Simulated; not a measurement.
## A computed series for Os: response to strain

Base system: Os in the hcp (Mg type) structure (space group P6_3/mmc, No. 194; a = 2.7543 Å, c = 4.3474 Å; relaxed with 0.1 eV smearing). Axes: x lies along a and z along c of the hexagonal cell.

Strains are applied to the cell and any free atomic positions relax; under biaxial strain the out-of-plane vector relaxes too; under stress the whole cell relaxes.

The values are results of PBE, scalar-relativistic without spin-orbit coupling, not measurements.

Notes on the quantities. pressure: mean of the normal stresses, compression positive.

```json
[
 {"change": "base", "space group": "P6_3/mmc (No. 194)", "volume per atom": "14.28 Å³", "pressure": "0.0 GPa"},
 {"change": "biaxial strain −0.43 %, plane normal [001], relaxed out of plane", "space group": "P6_3/mmc (No. 194)", "volume per atom": "14.19 Å³", "pressure": "2.4 GPa"},
 {"change": "biaxial strain +0.43 %, plane normal [001], relaxed out of plane", "space group": "P6_3/mmc (No. 194)", "volume per atom": "14.37 Å³", "pressure": "-2.3 GPa"},
 {"change": "biaxial strain +2.97 %, plane normal [001], relaxed out of plane", "space group": "P6_3/mmc (No. 194)", "volume per atom": "14.90 Å³", "pressure": "-13.6 GPa"},
 {"change": "isotropic strain −1.52 %", "space group": "P6_3/mmc (No. 194)", "volume per atom": "13.64 Å³", "pressure": "20.4 GPa"},
 {"change": "uniaxial strain ε_yy = +0.66 %", "space group": "Cmcm (No. 63)", "volume per atom": "14.38 Å³", "pressure": "-2.5 GPa"},
 {"change": "tensor shear ε_xy = −3.33 %", "space group": "P2_1/m (No. 11)", "volume per atom": "14.27 Å³", "pressure": "1.7 GPa"},
 {"change": "tensor shear ε_xz = −3.95 %", "space group": "C2/c (No. 15)", "volume per atom": "14.26 Å³", "pressure": "2.4 GPa"},
 {"change": "uniaxial stress, 2 GPa compression along z", "space group": "P6_3/mmc (No. 194)", "volume per atom": "14.26 Å³", "pressure": "–"},
 {"change": "uniaxial stress, 1 GPa compression along x", "space group": "Cmcm (No. 63)", "volume per atom": "14.27 Å³", "pressure": "–"}
]
```

Stability under load was not tested beyond the relaxation. All final runs are without spin polarisation.
